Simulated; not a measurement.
CoSi, response to strain

Base system: CoSi (space group P2_13, No. 198; a = 4.431 Å; non-magnetic). Axes: x, y, z lie along the cube axes.

Strains are applied to the cell and any free atomic positions relax; under biaxial strain the out-of-plane vector relaxes too.

All numbers come from PBE, no spin-orbit coupling, earlier PAW set.

Candidates:
(a) uniaxial strain ε_zz = −4.59 %
(b) biaxial strain +1.30 %, plane normal [001], relaxed out of plane
(c) tensor shear ε_xz = +2.24 %
(d) uniaxial strain ε_yy = −1.27 %
(e) uniaxial strain ε_zz = −1.66 %

Notes on the quantities. energy relative to the base: free energy F.

Question: Order them by energy relative to the base, highest first.

Answer: (a) uniaxial strain ε_zz = −4.59 % (+31 meV/atom), (c) tensor shear ε_xz = +2.24 % (+8.2 meV/atom), (b) biaxial strain +1.30 %, plane normal [001], relaxed out of plane (+4.4 meV/atom), (e) uniaxial strain ε_zz = −1.66 % (+3.6 meV/atom), (d) uniaxial strain ε_yy = −1.27 % (+2.1 meV/atom)

Whether these cells are dynamically stable was not tested. Starting moments died away, wholly or in part, for the base; another magnetic solution may exist. The final runs are not spin-polarised.
